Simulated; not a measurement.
Band offsets of ZnS less Si at a (110) junction, both in the zinc blende type on the lattice of Si, plain interfaces, from a 8/12 superlattice relaxed at PBE. Every level ran on that geometry; hybrids on coarser meshes.

Levels used, each named beside its values: PBE (plane waves to 420 eV, PAW); r2SCAN (plane waves to 500 eV, PAW); HSE06 (plane waves to 420 eV, PAW). Geometries and values that name no level are of the first. Scalar-relativistic, without spin–orbit coupling; PBE gaps are too small against experiment. Its k-point mesh 6×5×1, Fermi–Dirac width 0.01 eV. HSE06 ran on meshes of its own (5×4×5, 4×3×1); its edges and gaps are taken over the mesh and over extra points off it, mostly where PBE has its edges.

| level | valence offset (eV) | conduction offset (eV) | alignment |
|---|---|---|---|
| PBE | -1.27 | +0.09 | type I |
| r2SCAN | -1.42 | +0.31 | type I |
| HSE06 edges, PBE line-up | … | … | … |
| HSE06 | … | … | – |

### Question
Complete the blanks.

### Answer

- HSE06 edges, PBE line-up, valence offset (eV): -1.66
- HSE06 edges, PBE line-up, conduction offset (eV): +0.35
- HSE06 edges, PBE line-up, alignment: type I
- HSE06, valence offset (eV): -1.66
- HSE06, conduction offset (eV): +0.35

Against the last row, PBE's valence offset differs by +0.39 eV and its conduction offset by -0.26 eV (PBE less that row).
